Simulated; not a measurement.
**Cubic perovskite CsCaF3**

Level of theory: RPBE (plane waves, PAW).

Numerical settings: plane-wave cutoff 520 eV, scalar-relativistic PAW data made under PBE.

Cell: relaxed at this level.

```yaml
equilibrium_volume_per_atom: 20.55 Å³/atom
equilibrium_lattice_constant_a: 4.684 Å
```

Note: the relaxation could not lower the start's symmetry, so the cell can be a saddle point above a distorted one.

Spin–orbit coupling is not included.

The program is a quantum-chemistry and plane-wave code.
